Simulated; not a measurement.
Start of a relaxation of graphene-covered Co-slab on MoSe2 (a run towards one local minimum of the spacing) (MoSe2 trigonal-prismatic (1H); the planes next to the gap being Se below and C above; layers strained to one cell; started ferromagnetic):

```yaml
crystal:
  lattice:
    - [6.56456, 0.00000, 0.00000]
    - [-3.28228, 5.68508, 0.00000]
    - [0.00000, 0.00000, 32.46000]
  atoms:
    - { symbol: Se, position: [0.33333, 0.16667, 0.27726] }
    - { symbol: Se, position: [0.33333, 0.66667, 0.27726] }
    - { symbol: Se, position: [0.83333, 0.16667, 0.27726] }
    - { symbol: Se, position: [0.83333, 0.66667, 0.27726] }
    - { symbol: Mo, position: [0.16667, 0.33333, 0.32871] }
    - { symbol: Mo, position: [0.16667, 0.83333, 0.32871] }
    - { symbol: Mo, position: [0.66667, 0.33333, 0.32871] }
    - { symbol: Mo, position: [0.66667, 0.83333, 0.32871] }
    - { symbol: Se, position: [0.33333, 0.16667, 0.38016] }
    - { symbol: Se, position: [0.33333, 0.66667, 0.38016] }
    - { symbol: Se, position: [0.83333, 0.16667, 0.38016] }
    - { symbol: Se, position: [0.83333, 0.66667, 0.38016] }
    - { symbol: C, position: [0.19048, 0.23810, 0.46950] }
    - { symbol: C, position: [0.33333, 0.66667, 0.46950] }
    - { symbol: C, position: [0.47619, 0.09524, 0.46950] }
    - { symbol: C, position: [0.61905, 0.52381, 0.46950] }
    - { symbol: C, position: [0.76190, 0.95238, 0.46950] }
    - { symbol: C, position: [0.90476, 0.38095, 0.46950] }
    - { symbol: C, position: [0.04762, 0.80952, 0.46950] }
    - { symbol: C, position: [0.42857, 0.28571, 0.46950] }
    - { symbol: C, position: [0.57143, 0.71429, 0.46950] }
    - { symbol: C, position: [0.71429, 0.14286, 0.46950] }
    - { symbol: C, position: [0.85714, 0.57143, 0.46950] }
    - { symbol: C, position: [0.00000, 0.00000, 0.46950] }
    - { symbol: C, position: [0.14286, 0.42857, 0.46950] }
    - { symbol: C, position: [0.28571, 0.85714, 0.46950] }
    - { symbol: Co, position: [0.19048, 0.23810, 0.53420], spin: 1.7 }
    - { symbol: Co, position: [0.33333, 0.66667, 0.53420], spin: 1.7 }
    - { symbol: Co, position: [0.47619, 0.09524, 0.53420], spin: 1.7 }
    - { symbol: Co, position: [0.61905, 0.52381, 0.53420], spin: 1.7 }
    - { symbol: Co, position: [0.76190, 0.95238, 0.53420], spin: 1.7 }
    - { symbol: Co, position: [0.90476, 0.38095, 0.53420], spin: 1.7 }
    - { symbol: Co, position: [0.04762, 0.80952, 0.53420], spin: 1.7 }
    - { symbol: Co, position: [0.38095, 0.47619, 0.59704], spin: 1.7 }
    - { symbol: Co, position: [0.52381, 0.90476, 0.59704], spin: 1.7 }
    - { symbol: Co, position: [0.66667, 0.33333, 0.59704], spin: 1.7 }
    - { symbol: Co, position: [0.80952, 0.76191, 0.59704], spin: 1.7 }
    - { symbol: Co, position: [0.95238, 0.19048, 0.59704], spin: 1.7 }
    - { symbol: Co, position: [0.09524, 0.61905, 0.59704], spin: 1.7 }
    - { symbol: Co, position: [0.23810, 0.04762, 0.59704], spin: 1.7 }
    - { symbol: Co, position: [0.19048, 0.23810, 0.65989], spin: 1.7 }
    - { symbol: Co, position: [0.33333, 0.66667, 0.65989], spin: 1.7 }
    - { symbol: Co, position: [0.47619, 0.09524, 0.65989], spin: 1.7 }
    - { symbol: Co, position: [0.61905, 0.52381, 0.65989], spin: 1.7 }
    - { symbol: Co, position: [0.76190, 0.95238, 0.65989], spin: 1.7 }
    - { symbol: Co, position: [0.90476, 0.38095, 0.65989], spin: 1.7 }
    - { symbol: Co, position: [0.04762, 0.80952, 0.65989], spin: 1.7 }
    - { symbol: Co, position: [0.38095, 0.47619, 0.72274], spin: 1.7 }
    - { symbol: Co, position: [0.52381, 0.90476, 0.72274], spin: 1.7 }
    - { symbol: Co, position: [0.66667, 0.33333, 0.72274], spin: 1.7 }
    - { symbol: Co, position: [0.80952, 0.76191, 0.72274], spin: 1.7 }
    - { symbol: Co, position: [0.95238, 0.19048, 0.72274], spin: 1.7 }
    - { symbol: Co, position: [0.09524, 0.61905, 0.72274], spin: 1.7 }
    - { symbol: Co, position: [0.23810, 0.04762, 0.72274], spin: 1.7 }
```

All values below come from PBE+D3(BJ) (plane waves to 420 eV, PAW). No spin–orbit coupling. Its k-point mesh 6×6×1, Fermi–Dirac width 0.05 eV. A dipole correction is on.

Held fixed: the whole cell; x and y of atoms 41, 42, 43, 44, 45, 46, 47, 48, 49, 50, 51, 52, 53, 54 are held; free forces relaxed under 0.02 eV/Å.

Question: What does it relax into, and how much energy is released?

Answer: The energy falls by 0.834 eV, and the end has space group P3, which the start had and the run cannot lower; the largest move of an atom within the cell is 0.278 Å (Se2).

```yaml
crystal:
  lattice:
    - [6.56456, 0.00000, 0.00000]
    - [-3.28228, 5.68508, 0.00000]
    - [0.00000, 0.00000, 32.46000]
  atoms:
    - { symbol: Se, position: [0.33348, 0.16664, 0.26873] }
    - { symbol: Se, position: [0.33333, 0.66667, 0.26869] }
    - { symbol: Se, position: [0.83336, 0.16684, 0.26873] }
    - { symbol: Se, position: [0.83316, 0.66652, 0.26873] }
    - { symbol: Mo, position: [0.16677, 0.33329, 0.32029] }
    - { symbol: Mo, position: [0.16652, 0.83323, 0.32029] }
    - { symbol: Mo, position: [0.66667, 0.33333, 0.32037] }
    - { symbol: Mo, position: [0.66671, 0.83348, 0.32029] }
    - { symbol: Se, position: [0.33296, 0.16625, 0.37188] }
    - { symbol: Se, position: [0.33333, 0.66667, 0.37181] }
    - { symbol: Se, position: [0.83375, 0.16671, 0.37188] }
    - { symbol: Se, position: [0.83329, 0.66704, 0.37188] }
    - { symbol: C, position: [0.19043, 0.23808, 0.47362] }
    - { symbol: C, position: [0.33333, 0.66667, 0.47408] }
    - { symbol: C, position: [0.47618, 0.09522, 0.47385] }
    - { symbol: C, position: [0.61904, 0.52382, 0.47385] }
    - { symbol: C, position: [0.76192, 0.95234, 0.47362] }
    - { symbol: C, position: [0.90478, 0.38096, 0.47385] }
    - { symbol: C, position: [0.04766, 0.80957, 0.47362] }
    - { symbol: C, position: [0.42857, 0.28578, 0.47447] }
    - { symbol: C, position: [0.57149, 0.71430, 0.47432] }
    - { symbol: C, position: [0.71422, 0.14279, 0.47447] }
    - { symbol: C, position: [0.85721, 0.57143, 0.47447] }
    - { symbol: C, position: [0.00000, 0.00000, 0.47390] }
    - { symbol: C, position: [0.14281, 0.42851, 0.47432] }
    - { symbol: C, position: [0.28570, 0.85719, 0.47432] }
    - { symbol: Co, position: [0.19054, 0.23815, 0.53884], spin: 1.7 }
    - { symbol: Co, position: [0.33333, 0.66667, 0.53901], spin: 1.7 }
    - { symbol: Co, position: [0.47616, 0.09517, 0.53886], spin: 1.7 }
    - { symbol: Co, position: [0.61901, 0.52384, 0.53886], spin: 1.7 }
    - { symbol: Co, position: [0.76185, 0.95240, 0.53884], spin: 1.7 }
    - { symbol: Co, position: [0.90483, 0.38099, 0.53886], spin: 1.7 }
    - { symbol: Co, position: [0.04760, 0.80946, 0.53884], spin: 1.7 }
    - { symbol: Co, position: [0.38095, 0.47611, 0.59852], spin: 1.7 }
    - { symbol: Co, position: [0.52389, 0.90484, 0.59852], spin: 1.7 }
    - { symbol: Co, position: [0.66667, 0.33333, 0.59848], spin: 1.7 }
    - { symbol: Co, position: [0.80953, 0.76195, 0.59847], spin: 1.7 }
    - { symbol: Co, position: [0.95242, 0.19047, 0.59847], spin: 1.7 }
    - { symbol: Co, position: [0.09516, 0.61905, 0.59852], spin: 1.7 }
    - { symbol: Co, position: [0.23805, 0.04758, 0.59847], spin: 1.7 }
    - { symbol: Co, position: [0.19048, 0.23810, 0.66089], spin: 1.7 }
    - { symbol: Co, position: [0.33333, 0.66667, 0.66089], spin: 1.7 }
    - { symbol: Co, position: [0.47619, 0.09524, 0.66089], spin: 1.7 }
    - { symbol: Co, position: [0.61905, 0.52381, 0.66089], spin: 1.7 }
    - { symbol: Co, position: [0.76190, 0.95238, 0.66089], spin: 1.7 }
    - { symbol: Co, position: [0.90476, 0.38095, 0.66089], spin: 1.7 }
    - { symbol: Co, position: [0.04762, 0.80952, 0.66089], spin: 1.7 }
    - { symbol: Co, position: [0.38095, 0.47619, 0.72093], spin: 1.7 }
    - { symbol: Co, position: [0.52381, 0.90476, 0.72093], spin: 1.7 }
    - { symbol: Co, position: [0.66667, 0.33333, 0.72092], spin: 1.7 }
    - { symbol: Co, position: [0.80952, 0.76190, 0.72092], spin: 1.7 }
    - { symbol: Co, position: [0.95238, 0.19048, 0.72092], spin: 1.7 }
    - { symbol: Co, position: [0.09524, 0.61905, 0.72093], spin: 1.7 }
    - { symbol: Co, position: [0.23810, 0.04762, 0.72092], spin: 1.7 }
```
